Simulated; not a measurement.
**Response to strain in GaAs**

Take GaAs in the zinc blende structure (space group F-43m, No. 216) as the base.

```
CELL_PARAMETERS angstrom
      0.00000     2.83335     2.83335
      2.83335     0.00000     2.83335
      2.83335     2.83335     0.00000
ATOMIC_POSITIONS crystal
  Ga 0.00000 0.00000 0.00000
  As 0.25000 0.25000 0.25000
```

Cartesian axes are those of the cell as printed.

Strains are applied to the cell and any free atomic positions relax; under biaxial strain the out-of-plane vector relaxes too.

Method: r2SCAN (PAW, no spin-orbit coupling).

Notes on the quantities. pressure: mean of the normal stresses, compression positive.

| variant | pressure | band gap | shortest interatomic distance |
|---|---|---|---|
| base | 0.0 kbar | 0.96 eV | 2.454 Å |
| biaxial strain −3.00 %, plane normal [001], relaxed out of plane | 27.9 kbar | 1.10 eV | 2.426 Å |
| biaxial strain −2.50 %, plane normal [001], relaxed out of plane | 22.8 kbar | 1.08 eV | 2.431 Å |
| biaxial strain −2.00 %, plane normal [001], relaxed out of plane | 17.9 kbar | 1.06 eV | 2.435 Å |
| biaxial strain −1.50 %, plane normal [001], relaxed out of plane | [?] | [?] | [?] |
| biaxial strain −1.00 %, plane normal [001], relaxed out of plane | 8.6 kbar | 1.01 eV | 2.444 Å |
| biaxial strain −0.50 %, plane normal [001], relaxed out of plane | 4.2 kbar | 0.99 eV | 2.449 Å |

Task: Complete the table.

Result: 
- biaxial strain −1.50 %, plane normal [001], relaxed out of plane, pressure: 13.2 kbar
- biaxial strain −1.50 %, plane normal [001], relaxed out of plane, band gap: 1.04 eV
- biaxial strain −1.50 %, plane normal [001], relaxed out of plane, shortest interatomic distance: 2.440 Å

Stability against distortions was not tested.
